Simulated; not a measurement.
Rock-salt ZnO (high-pressure phase) was calculated with PBEsol (PAW).

Run with plane-wave cutoff 520 eV, 14×14×14 k mesh, Fermi–Dirac smearing 0.01 eV, scalar-relativistic PAW data made under PBE.

Energies at three volumes about the minimum:

```json
[
 {"V (Å³/atom)": "9.499", "E − E_lowest (meV/atom)": "2.35"},
 {"V (Å³/atom)": "9.693", "E − E_lowest (meV/atom)": "0.00"},
 {"V (Å³/atom)": "9.887", "E − E_lowest (meV/atom)": "2.19"}
]
```

**Question.** Fit a parabola by hand: where is the minimum, what lattice constant follows, and what is the bulk modulus?

**Answer.** Slopes: (0.00 − 2.35)/(9.693 − 9.499) = -12.113 and (2.19 − 0.00)/(9.887 − 9.693) = 11.289 meV/Å³. Curvature E″ = 2 × (11.289 − (-12.113))/(9.887 − 9.499) = 120.629 meV/Å⁶. From the middle of the first interval, the slope vanishes at V0 = 9.5960 − (-12.113)/120.629 = 9.696 Å³/atom. B = V0 E″ = 9.696 × 120.629 meV/Å³ × 0.1602 GPa per meV/Å³ = 187 GPa. With 8 atoms in the cube, a = (8 × 9.696)^(1/3) = 4.265 Å. The full Birch–Murnaghan fit to all volumes gives V0 = 9.693 Å³/atom and B0 = 187 GPa.

Note: the relaxation could not lower the start's symmetry, so the cell can be a saddle point above a distorted one.
